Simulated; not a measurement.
HfGeSe (P4/nmm, No. 129, 6 atoms in the cell; start mp-7917), treated with PBE (PAW).

Run with plane-wave cutoff 520 eV, 16×16×8 k mesh (along the axes of the cell as run), Fermi–Dirac smearing 0.05 eV, scalar-relativistic PAW data made under PBE.

Cell (relaxed at this level):

Space group P4/nmm, origin choice 1 (No. 129); a = b = 3.727 Å, c = 8.253 Å, α = β = γ = 90.00°

```tsv
atom	site	symmetry	x	y	z
Hf	2c	4mm	0.5000	0.0000	0.2614
Ge	2a	-4m2	0.0000	0.0000	0.0000
Se	2c	4mm	0.0000	0.5000	0.3801
```

**Question.** Estimate the bulk modulus B0 that the calculation returns.

**Answer.** 
* **bulk modulus B0**: 109 GPa

Note: the bulk modulus is −V dP/dV from two relaxed cells at ±2 % in volume; the relaxation could not lower the start's symmetry, so the cell can be a saddle point above a distorted one.

Spin–orbit coupling is not included.

The result took roughly 11 core-minutes.

A start named mp-… is a Materials Project structure, which need not be a measured phase.
